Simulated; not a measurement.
A (111) superlattice of 4 double layers of GaSb and 5 of InSb (both in the zinc blende type), in-plane lattice that of InSb; the cell holds Ga4Sb9In5. The layers are 14.0 Å (GaSb) and 19.2 Å (InSb) thick, and the averaged potential energy of an electron has a slope of -1.2 MV/cm × e in GaSb.

These are PBE (plane waves to 420 eV, PAW) values and carry that method's errors. Spin–orbit coupling is left out. At this level bulk InSb has no gap and the bands of GaSb stretched to InSb overlap by 0.6 eV, so the layers may screen the field more than real ones would. Its k-point mesh 9×9×1, Fermi–Dirac width 0.01 eV.

What slope does periodicity ask of InSb, and what drop builds up across GaSb?

The potential must return over a period, so the slope in InSb is −(-1.2) × 14.0 / 19.2 = +0.9 MV/cm × e if the steps at the two interfaces cancel; the supercell shows +0.9 too. The drop across GaSb is about 0.2 eV.
